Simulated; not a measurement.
# Effect of uniaxial stress, 2 GPa compression along x on Al4W

Base system: Al$_{4}$W (space group Cm, No. 8; a cell from a computed database, its experimental status unchecked).

```
CELL_PARAMETERS angstrom
      2.62146    -8.84283     0.00000
      2.62146     8.84283     0.00000
     -0.89790     0.00000     5.12413
ATOMIC_POSITIONS crystal
  Al 0.14588 0.14588 0.51288
  Al 0.50423 0.50423 0.15208
  Al 0.58064 0.73475 0.68879
  Al 0.73475 0.58064 0.68879
  Al 0.69688 0.93347 0.21655
  Al 0.93347 0.69688 0.21655
  Al 0.05556 0.30345 0.80689
  Al 0.30345 0.05556 0.80689
  Al 0.45208 0.92161 0.58075
  Al 0.92161 0.45208 0.58075
  Al 0.77281 0.27336 0.07111
  Al 0.27336 0.77281 0.07111
  W  0.99145 0.99145 0.99367
  W  0.19261 0.46592 0.32971
  W  0.46592 0.19261 0.32971
```

Cartesian axes are those of the cell as printed.

Perturbation: uniaxial stress, 2 GPa compression along x; all other stress components relax to zero.

Method: PBEsol (PAW; 420 eV plane waves; no spin-orbit coupling). Settings: 8×8×8 k-points, 0.05 eV Fermi–Dirac smearing.

- Volume per atom: 15.76 Å³ (base 15.84 Å³)
- Space group: Cm (No. 8) (base Cm (No. 8))
- Shortest interatomic distance: 253.8 pm (base 254.1 pm)
- Energy relative to the base (free energy F): +0.8 meV/atom
- Band gap: zero (base zero)
- Strain response (xx, yy, zz): (−0.81, +0.20, +0.10) % (rough)

Cost of the whole job for the base cell (relaxation, final SCF and bands): very roughly 23 core-minutes.

The k-mesh error of the small strain energy was not tested separately. Stability under load was not tested beyond the relaxation. The final runs are not spin-polarised. The density of states at the Fermi level is modest (about 0.35 states/eV per atom), which gives no sign of magnetism.
